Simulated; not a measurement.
Base system: TiC in the rock salt structure (space group Fm-3m, No. 225; a = 4.2934 Å; relaxed with 0.1 eV smearing).

Method: PBEsol, PAW, 420 eV (no spin-orbit coupling).

For the base:

| Item | Value |
|---|---|
| Pressure | 0.0 GPa |
| Band gap | zero |

Modification: an isotropic linear strain of +1.45 %; the atoms relax in the strained cell.

**Question.** What happens to the energy relative to the base, pressure and band gap?

**Answer.** The energy goes up by 15 meV/atom; the pressure goes from zero to -10.6 GPa; the band gap is still zero.

No symmetry-breaking start was tried, so stability is untested. Run without spin polarisation: TiC.
